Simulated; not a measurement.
Surface energy of the (111) surface of rock-salt ZrC in its 1x1 cell (cut with top plane Zr, bottom plane C), outermost plane spacing 1.36 Å in the ideal cut, worked from total energies, which count from the potentials' own zero.

All values below come from PBEsol, at the PBE geometry (plane waves to 420 eV, PAW).

Set-up: 8 atoms, C4Zr4, 9.5 Å thick at the start (thin: gaps and levels are the slab's own); mesh 13x13x1; 0.1 eV smearing; dipole correction on; single point; on the structure that PBE left under its start's symmetry; no spin, no spin-orbit, no U.

| quantity | value |
|---|---|
| slab, C4Zr4 | -17502.4865 eV |
| bulk cell, CZr, on the slab's in-plane mesh | -4377.1612 eV |
| area of one face | 9.602 Å² |

What surface energy follows, as the mean over the slab's two faces?

the slab holds N = 4 bulk cells, so E(slab) − N·E(bulk) = 6.158 eV. Divided by 2A = 19.20 Å² this is 320.7 meV/Å², and with 1 eV/Å² = 16.02 J/m², γ = 5.14 J/m².
